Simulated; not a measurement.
We look at the energy of configuration A over configuration B. The value is E(A) − E(B).

Cell A: a stack of composition ZrGe2As4 on the in-plane vectors of As (R-3m) (0001), but not a cut of that crystal, 7 atoms, hexagonal cell of 3.78 Å (12.4 Å²), symmetry P-6m2, 10.3 Å thick under 16 Å of vacuum, so it may be strained; planes from bottom to top: As | Ge | As | Zr | As | Ge | As; foreign atoms: Zr bound to 6 As at 2.69 Å; two times Ge bound to 4 As at 2.42–2.46 Å; a model cell; spin state with PBE: run without spin, k-point mesh 9×9×1.
```yaml
crystal:
  lattice:
    - [3.78374, 0.00000, 0.00000]
    - [-1.89187, 3.27682, 0.00000]
    - [0.00000, 0.00000, 25.76269]
  atoms:
    - { symbol: Zr, position: [0.33333, 0.66667, 0.50000] }
    - { symbol: As, position: [0.66667, 0.33333, 0.56113] }
    - { symbol: Ge, position: [0.66667, 0.33333, 0.65496] }
    - { symbol: As, position: [0.33333, 0.66667, 0.69908] }
    - { symbol: As, position: [0.66667, 0.33333, 0.43887] }
    - { symbol: Ge, position: [0.66667, 0.33333, 0.34504] }
    - { symbol: As, position: [0.33333, 0.66667, 0.30092] }
```

Cell B: a stack of composition ZrGe2As4 on the in-plane vectors of As (R-3m) (0001), but not a cut of that crystal, 7 atoms, hexagonal cell of 3.78 Å (12.4 Å²), symmetry P-6m2, 10.2 Å thick under 16 Å of vacuum, so it may be strained; planes from bottom to top: As | Ge | As | Zr | As | Ge | As; foreign atoms: Zr bound to 6 As at 2.69 Å; two times Ge bound to 4 As at 2.40–2.46 Å; a model cell; spin state with PBE: run without spin, k-point mesh 9×9×1.
```yaml
crystal:
  lattice:
    - [3.78374, 0.00000, 0.00000]
    - [-1.89187, 3.27682, 0.00000]
    - [0.00000, 0.00000, 25.76269]
  atoms:
    - { symbol: Zr, position: [0.33333, 0.66667, 0.50000] }
    - { symbol: As, position: [0.66667, 0.33333, 0.56073] }
    - { symbol: Ge, position: [0.66667, 0.33333, 0.65399] }
    - { symbol: As, position: [0.00000, 0.00000, 0.69781] }
    - { symbol: As, position: [0.66667, 0.33333, 0.43927] }
    - { symbol: Ge, position: [0.66667, 0.33333, 0.34601] }
    - { symbol: As, position: [0.00000, 0.00000, 0.30219] }
```

Plane-wave PAW calculations with the program, its default PAW set, cutoff 420 eV, 500 eV for r2SCAN. The structures are at rest with PBE+D3(BJ), within the held lattices; other levels are single points on them. HSE06 runs on coarser k-point meshes, mended by the PBE difference between the two meshes. Neutral cells; Fermi-Dirac smearing of at most 0.05 eV in the solids, energies taken to zero width. The lattices are those relaxed with PBE+D3(BJ) or held as stated, so at other levels the solids can be strained, which adds to the spread. A dispersion term (D3(BJ), or D4 for r2SCAN) was computed beside these levels and is taken off wherever the name lacks it. Nuclei at rest; no vibrational terms. Cells are local rest points, mostly with their start's symmetry. Values are for these cell sizes. The filling of the levels differs between the HSE06 runs (5×5×1 k-points) and the PBE runs (9×9×1), which may come from the coarser mesh as well as from the functional: A is free of partly filled levels with HSE06 but metallic or partly filled with PBE; B is free of partly filled levels with HSE06 but metallic or partly filled with PBE. Cell A has symmetry P-6m2 and got no random move, so less symmetric positions, which may lie lower, weren't tried. Cell B has symmetry P-6m2 and got no random move, so less symmetric positions, which may lie lower, weren't tried.

**Question.** What value does PBE+D3(BJ) give?

**Answer.** 0.02 eV for A less B, too close to call.

**Question.** What do the other levels give, and how wide is the spread?

**Answer.** 
```
Functional  value (eV)  less PBE+D3(BJ)
----------  ----------  ---------------
PBE               0.01            -0.01
r2SCAN            0.04             0.02
r2SCAN+D4         0.05             0.03
HSE06             0.04             0.02
```

The levels span only 0.04 eV, too little to tell them apart.
